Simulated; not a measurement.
The starting structures come from a database of crystals and need not be the phases stable at ambient conditions.

By PBEsol, the system below comes out a metal.

Consider the following.

```yaml
crystal:
  lattice:
    - [3.24087, 0.00000, 0.00000]
    - [0.00000, 3.24087, 0.00000]
    - [0.00000, 0.00000, 3.24087]
  atoms:
    - { symbol: Sc, position: [0.50000, 0.50000, 0.50000] }
    - { symbol: Cu, position: [0.00000, 0.00000, 0.00000] }
```

Space group of this cell: Pm-3m, CsCl type. The cell is taken as given; by PBEsol its mean pressure is -2.7 GPa.

The current runs along the normal of the first two printed vectors, the (001) plane. All runs by the program, plane waves and PAW, without spin-orbit coupling; the base is PBEsol.

```csv
run,mean pressure (GPa),"G/A, both spins (10¹⁵ S/m²)"
base,-2.7,0.71
all lengths scaled by 0.98,3.3,0.72
all lengths scaled by 1.02,-7.3,0.69
"lengths across the current scaled by 0.98, ions clamped",1.1,0.72
"lengths across the current scaled by 1.02, ions clamped",-5.9,(withheld)
"lengths along the current scaled by 0.97, ions clamped",0.1,0.69
"lengths along the current scaled by 1.03, ions clamped",-5.1,0.71
```

Q: Some entries are withheld; supply them.

A: 
- lengths across the current scaled by 1.02, ions clamped, G/A, both spins (10¹⁵ S/m²): 0.67
